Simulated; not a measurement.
A self-consistent single point of MgF2 (P1, 6 atoms in the cell) with the unnamed code.

Level of theory: LDA (PW92), PAW files made with PBE (plane waves; the unnamed code).

The change in words: atoms moved at random. Reference geometry:
```
MgF2
1.0
    4.57943     0.00000     0.00000
    0.00000     4.66913     0.00000
    0.00000     0.00000     3.04935
Mg F
2 4
Cartesian
  2.28971   2.33457   1.52467
  0.00000   0.00000   0.00000
  3.59865   0.83960   1.52467
  0.98078   3.82953   1.52467
  1.30894   1.49496   0.00000
  3.27049   3.17417   0.00000
```

Reference input (self-consistent single point, DFT, LDA (PW92), plane waves, PAW files made with PBE): kpoints.mp_grid.grid = 6 6 9; hamiltonian.xc = lda; hamiltonian.pseudopotentials = {kind: paw} (an earlier, softer set of the program's PAW files); scf.occupations.method = fixed. This run's input differs from it in these lines:

Unnamed-code input:
```diff
@@ -7,8 +7,8 @@
   atoms:
-    - { symbol: Mg, position: [0.50000000, 0.50000000, 0.50000000] }
-    - { symbol: Mg, position: [0.00000000, 0.00000000, 0.00000000] }
-    - { symbol: F, position: [0.78583000, 0.17982000, 0.50000000] }
-    - { symbol: F, position: [0.21417000, 0.82018000, 0.50000000] }
-    - { symbol: F, position: [0.28583000, 0.32018000, 0.00000000] }
-    - { symbol: F, position: [0.71417000, 0.67982000, 0.00000000] }
+    - { symbol: Mg, position: [0.51232900, 0.49919200, 0.49406400] }
+    - { symbol: Mg, position: [-0.00145600, 0.02147000, 0.01280800] }
+    - { symbol: F, position: [0.78591700, 0.16698700, 0.48707100] }
+    - { symbol: F, position: [0.21787900, 0.82251900, 0.50200100] }
+    - { symbol: F, position: [0.28729500, 0.32053800, 0.00040600] }
+    - { symbol: F, position: [0.69803700, 0.66929300, 0.00365000] }
 kpoints:
```

Output (repeated stretches shortened):

```
SCF iter   1: F=—  HF=-6990.806315 eV  |F-HF|=—  |Δ(HF+E_count)|=         —  Δρ=1.17e-1  dr2=6.16e0  ethr=3.10e-3  ⟨swp⟩=4.8  Hψ=20043  notcnv=0  defer=630
all-band conjugate gradients solve this SCF's bands
preconditioner: auto → Resta (q_TF=auto, 2.593 Å⁻¹)
SCF iter   2: F=—  HF=-6988.868995 eV  |F-HF|=—  |Δ(HF+E_count)|=    1.94e0  Δρ=4.78e-2  dr2=1.30e0  ethr=3.10e-3  ⟨swp⟩=3.0  Hψ=10807  notcnv=0  defer=617
   [... lines left out ...]
SCF iter   6: F=—  HF=-6988.452399 eV  |F-HF|=—  |Δ(HF+E_count)|=   1.95e-4  Δρ=1.20e-3  dr2=5.09e-4  ethr=2.24e-6  ⟨swp⟩=2.0  Hψ=7540  notcnv=0  defer=656
SCF iter   7: F=—  HF=-6988.452272 eV  |F-HF|=—  |Δ(HF+E_count)|=   1.27e-4  Δρ=1.24e-4  dr2=6.25e-6  ethr=1.06e-6  ⟨swp⟩=2.0  Hψ=7631  notcnv=0  defer=642
SCF iter   8: F=—  HF=-6988.452278 eV  |F-HF|=—  |Δ(HF+E_count)|=   5.46e-6  Δρ=3.97e-5  dr2=5.85e-7  ethr=1.30e-8  ⟨swp⟩=2.0  Hψ=7036  notcnv=0  defer=314
SCF iter   9: F=-6988.452278 eV  HF=-6988.452278 eV  |F-HF|=4.96e-8  |Δ(HF+E_count)|=   7.47e-8  Δρ=1.63e-5  dr2=9.88e-8  ethr=2.08e-10  ⟨swp⟩=11.1  Hψ=26037  notcnv=0
SCF 1 converged in 9 iterations: F = -6988.452278 eV  dr2 = 9.88e-8
Free energy (F): -6988.452278 eV
Internal energy: -6988.452278 eV  (E = F + TS)
E sigma→0 (E₀):  -6988.452278 eV
Fermi energy:    2.097035 eV
--- Forces (eV/Å), atoms counted from 1 ---
  atom   1  Mg    -0.79616989     0.02261800     0.28904006
  atom   2  Mg     0.47365283    -1.20697588    -0.63142430
  atom   3  F     -0.31428047     0.49679632     0.59769176
  atom   4  F     -0.32231339     0.06589985     0.07476029
  atom   5  F      0.13675363     0.05262070    -0.07949859
  atom   6  F      0.82237747     0.56904077    -0.25060021
--- Stress (GPa, compression-positive) ---
       -2.737364       0.747298      -1.282581
        0.747298      -3.810451       0.258668
       -1.282581       0.258668      -2.238681
  P = ⅓ Tr σ = -2.9288 GPa (-29.288 kbar)
  The stress holds the Pulay correction. Without it, at fixed plane waves, as pw.x and ABINIT print it: P = -3.5427 GPa
```

The run converged in 9 iterations. Against the reference run the free energy goes up by 28.3 meV/atom, the pressure goes from -4.64 to -2.93 GPa, the largest force goes from 0.092 to 1.442 eV/Å and the gap on the mesh goes from 6.824 to 6.657 eV.

The starting cell comes from a database of computed structures (which also holds hypothetical and non-ambient phases and stackings), without a prior relaxation at this level. Its lattice was rescaled by a random factor within 2.5 % of one. For this run, on top of that: atoms moved at random. Forces in this geometry exceed 1 eV/Å. The unnamed code's pressure includes its estimate of the finite-basis (Pulay) stress. Without the estimate this run gives -3.54 GPa.

Cost on one core of a shared machine: roughly 40 s.
